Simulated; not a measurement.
GaAs in the zinc blende type, held in plane at the (111) lattices named and relaxed along the normal. Left out are strains over 5 % and unequal in-plane strains.

Methods: PBE (plane waves to 420 eV, PAW); r2SCAN (plane waves to 500 eV, PAW); PBE with spin-orbit coupling (plane waves to 420 eV, PAW); HSE06 (plane waves to 420 eV, PAW); HSE06 with spin-orbit coupling (plane waves to 420 eV, PAW). Geometries and values that name no level are of the first. Values not marked SOC have no spin–orbit coupling; PBE gaps are too small against experiment. HSE06 ran on meshes of its own (6×6×2); its edges and gaps are taken over the mesh and over extra points off it, mostly where PBE has its edges.

| in-plane lattice of | in-plane strain (%) | strain along the normal (%) |
|---|---|---|
| GaP | -4.160 | 1.83 |
| AlP | -4.130 | withheld |
| AlAs | -0.2900 | 0.10 |
| Ge | 0.3000 | -0.15 |
| InP | 3.730 | -1.45 |

Task: Fit y = a + b x to the rows shown by least squares, with x the second column and y the third, and predict the withheld row.

Result: The fit gives a = 0.039 and b = -0.417, with a root-mean-square miss of 0.062 on the rows shown. At x = -4.130 it predicts 1.76; the run gives 1.82, a miss of -0.06.
